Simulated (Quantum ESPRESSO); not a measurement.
**Short convergence ladders for Cu (I4/mmm, 1 atom in the cell)**

```
CELL_PARAMETERS angstrom
      1.45508    -1.45508     1.36632
      1.45508     1.45508     1.36632
     -1.45508    -1.45508     1.36632
ATOMIC_POSITIONS crystal
  Cu 0.00000 0.00000 0.00000
```

Base method: LDA (PZ), PSlibrary PAW (LDA) pseudopotentials (plane waves; Quantum ESPRESSO).

Base settings: ecutwfc = 55 Ry; ecutrho = 330 Ry; occupations = smearing; smearing = gaussian; degauss = 0.0073499 Ry; potentials = {Cu: Cu.pz-dn-kjpaw_psl.1.0.0.UPF}; K_POINTS = automatic 14 14 14 0 0 0; conv_thr = 1e-10 Ry; mixing_beta = 0.7.

The count of work is k-points × plane waves × bands × iterations; it is no time. Core times come from one kind of shared machine, to one figure; runs under 30 s give none.

**The k-point mesh**

The second cell is the first with its lattice scaled by 0.98.

Only quantities that move along the ladder and can be compared are tabulated.

| K_POINTS | free energy less the last step's (meV/atom) | energy of the compressed cell less the first (meV/atom) | pressure (GPa) | count of work / last |
|---|---|---|---|---|
| automatic 3 3 3 0 0 0 | -358.68 | -36.51 | -13.65 | 0.0073 |
| automatic 5 5 5 0 0 0 | -39.54 | -19.17 | -9.81 | 0.019 |
| automatic 7 7 7 0 0 0 | -14.08 | -17.11 | -9.31 | 0.055 |
| automatic 9 9 9 0 0 0 | -8.33 | -16.98 | -9.30 | 0.091 |
| automatic 11 11 11 0 0 0 | -4.88 | -17.30 | -9.35 | 0.15 |
| automatic 14 14 14 0 0 0 | 7.83 | -18.53 | -9.62 | 0.26 |
| automatic 16 16 16 0 0 0 | 6.32 | -18.48 | -9.57 | 0.43 |
| automatic 23 23 23 0 0 0 | 0.00 | -18.10 | -9.52 | 1.0 |

Coarsest K_POINTS that holds the energy of the compressed cell less the first within 2 meV/atom of the last step, with all finer ones: automatic 5 5 5 0 0 0, at 0.019 of the last step's count of work; the step before is off by 18 meV/atom.

Coarsest K_POINTS that holds the pressure within 1 GPa of the last step, with all finer ones: automatic 5 5 5 0 0 0, at 0.019 of the last step's count of work; the step before is off by 4.1 GPa.

Coarsest K_POINTS that holds the free energy within 2 meV/atom: not settled: the last two steps still differ by 6.3 meV/atom, over half the tolerance, so the ladder does not show it.

Two neighbours can agree and both be off: automatic 7 7 7 0 0 0 and automatic 9 9 9 0 0 0 differ by 0.13 meV/atom in the energy of the compressed cell less the first, yet lie about 1.1 meV/atom from the last step.

**The k-point mesh at a smearing width of 0.05 eV**

In this ladder: degauss = 0.0036749 Ry.

The second cell is the first with its lattice scaled by 0.98.

Only quantities that move along the ladder and can be compared are tabulated.

```csv
K_POINTS,free energy less the last step's (meV/atom),energy of the compressed cell less the first (meV/atom),pressure (GPa),count of work / last,core time / last (rough)
automatic 6 6 6 0 0 0,70.77,-16.02,-9.12,0.0097,–
automatic 7 7 7 0 0 0,-15.17,-17.09,-9.28,0.015,–
automatic 8 8 8 0 0 0,38.84,-16.91,-9.27,0.022,–
automatic 12 12 12 0 0 0,10.37,-19.31,-9.80,0.060,–
automatic 18 18 18 0 0 0,3.02,-18.55,-9.64,0.20,0.2
automatic 22 22 22 0 0 0,1.09,-18.39,-9.56,0.31,0.2
automatic 32 32 32 0 0 0,0.00,-18.49,-9.61,1.0,1
```

Coarsest K_POINTS that holds the energy of the compressed cell less the first within 1 meV/atom of the last step, with all finer ones: automatic 12 12 12 0 0 0, at 0.060 of the last step's count of work; the step before is off by 1.6 meV/atom.

Coarsest K_POINTS that holds the pressure within 0.2 GPa of the last step, with all finer ones: automatic 12 12 12 0 0 0, at 0.060 of the last step's count of work; the step before is off by 0.34 GPa.

Coarsest K_POINTS that holds the free energy within 5 meV/atom of the last step, with all finer ones: automatic 18 18 18 0 0 0, at 0.20 of the last step's count of work and about 0.2 of the last step's time; the step before is off by 10 meV/atom.

Two neighbours can agree and both be off: automatic 7 7 7 0 0 0 and automatic 8 8 8 0 0 0 differ by 0.18 meV/atom in the energy of the compressed cell less the first, yet lie about 1.6 meV/atom from the last step.

**The width of Gaussian smearing**

In this ladder: K_POINTS = automatic 23 23 23 0 0 0.

Narrow widths need finer meshes than wide ones, so the last steps can hold mesh noise.

Only quantities that move along the ladder and can be compared are tabulated; pressure and forces are left out, as mesh noise rules them at narrow widths.

| degauss | free energy less the last step's (meV/atom) | energy extrapolated to zero width less the last step's (meV/atom) | core time / last (rough) |
|---|---|---|---|
| 0.073499 Ry | -75.66 | 8.38 | 0.8 |
| 0.036749 Ry | -15.46 | 1.11 | 1 |
| 0.02205 Ry | -3.44 | 0.39 | 1.0 |
| 0.0147 Ry | 0.00 | 0.00 | 1 |

Widest degauss that holds the free energy within 5 meV/atom: not settled: the last two steps still differ by 3.4 meV/atom, over half the tolerance, so the ladder does not show it.

Widest degauss that holds the energy extrapolated to zero width within 1 meV/atom of the last step, with all finer ones: 0.02205 Ry; the step before is off by 1.1 meV/atom.

The extrapolation to zero width removes most of the smearing's effect on the energy.

On the base run: this body-centred tetragonal cell is a hypothetical form of copper, whose stable structure is face-centred cubic. The starting cell comes from a database of computed structures (which also holds hypothetical and non-ambient phases and stackings), without a prior relaxation at this level. Its lattice was rescaled by up to half a per cent. Spin polarisation is off. In the base run, with a pressure of about -10 GPa the cell is away from its equilibrium volume at this level.

Left out of this page: 2 runs of the series outside the window shown, repeating another row's setting, or not comparable.
